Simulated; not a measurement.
The parent structure is InAs in the zinc blende structure (space group F-43m, No. 216; a = 6.186 Å). Axes: x, y, z lie along the cube axes.

Method: PBE (PAW; 420 eV plane waves; no spin-orbit coupling).

Base values:

* **Shortest interatomic distance**: 2.679 Å

One thing is altered: a pure shear with ε_xy = ε_yx = 0.0086; the atoms relax in the strained cell.

**Question.** What does the calculation give for the valley order after the change?

**Answer.** The valley order (the lowest conduction-band minima on the path, energy above the VBM, named in the base's zone) comes out as Γ 0.02 eV; L along [1-11] 0.72 eV; L along [11-1] 0.85 eV.

**Question.** What does the calculation give for the shortest interatomic distance after the change?

**Answer.** The shortest interatomic distance falls by 0.006 Å to 2.673 Å.

Whether these cells are dynamically stable was not tested. All final runs are without spin polarisation.
